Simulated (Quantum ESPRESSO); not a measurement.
σxx against uniaxial strain in cubic perovskite SrTiO3 (space group 221): C11 (Quantum ESPRESSO, PBE)

```
SrTiO3
1.0
    3.87921     0.00000     0.00000
    0.00000     3.93828     0.00000
    0.00000     0.00000     3.93828
Sr Ti O
1 1 3
Direct
  0.00000   0.00000   0.00000
  0.50000   0.50000   0.50000
  0.50000   0.00000   0.50000
  0.00000   0.50000   0.50000
  0.50000   0.50000   0.00000
```

Computed with PBE, GBRV 1.5 ultrasoft (PBE) pseudopotentials (plane waves; Quantum ESPRESSO 7.5). Settings: ecutwfc = 65 Ry; ecutrho = 520 Ry; occupations = smearing; smearing = fd; degauss = 0.000734986 Ry; potentials = {Sr: sr_pbe_v1.uspp.F.UPF, Ti: ti_pbe_v1.4.uspp.F.UPF, O: o_pbe_v1.2.uspp.F.UPF}; K_POINTS = automatic 10 10 10 0 0 0; conv_thr = 1e-10 Ry. The cell above is the first row's. The rows stretch one cube axis (x) by the strain ε and hold the other two. Stress is positive in tension. In all rows fractional positions and the k mesh are held.

| ε (%) | σxx (GPa) |
|---|---|
| -1.5 | ? |
| -1.0 | -3.28 |
| -0.5 | -1.58 |
| 0.0 | 0.03 |
| 0.5 | 1.55 |
| 1.0 | 2.99 |
| 1.5 | 4.36 |
| 2.0 | 5.65 |

**Question.** Using a parabola, estimate the missing σxx at ε = -1.5 from the other rows, showing the fit.

**Answer.** Least squares gives σxx = 0.024 + 3.1360·ε - 0.1624·ε². Residuals (row less fit): -0.006, 0.005, 0.006, -0.001, -0.008, -0.003, 0.004; standard error 0.006 (degrees of freedom: 4). The slope at ε = 0, 3.1360 GPa per cent, gives C11 ≈ 100 × 3.1360 = 314 GPa, for the static lattice. At the withheld row, σxx = 0.024 + 3.1360 × (-1.5) - 0.1624 × (-1.5)² = -5.045 GPa. The calculation gives -5.07 GPa, 0.025 GPa below the prediction (0.2 % of the range of σxx in the table). The row lies outside the fitted rows, so this is an extrapolation. From the scatter of the fitted rows alone, a prediction at this place has a standard error of 0.012 GPa, so the miss is 2.1 times that.

Carrying the step between the two nearest rows on in a straight line would have given -4.98, off by 0.09; series whose last step already gives the withheld value aren't shown. The reference cell has the volume at which an earlier scan in this program and functional put its minimum by a fit. This is the room-temperature phase, which distorts on cooling and is held here by symmetry. The runs keep the symmetry of the cell, so they don't test it for distortions. The unstrained cell stands at a pressure of -0.03 GPa, and the constants belong to that pressure. By symmetry this strain leaves no force on the atoms; the largest in the rows is 0.000 eV/Å. Cutoffs and mesh are single choices, not tested for convergence of this quantity. Series with a scatter that would blur these digits, or in which a gap closes, are not shown. Strain series were run only where this level's volume lies within 10 % of a first guess from the measured size.
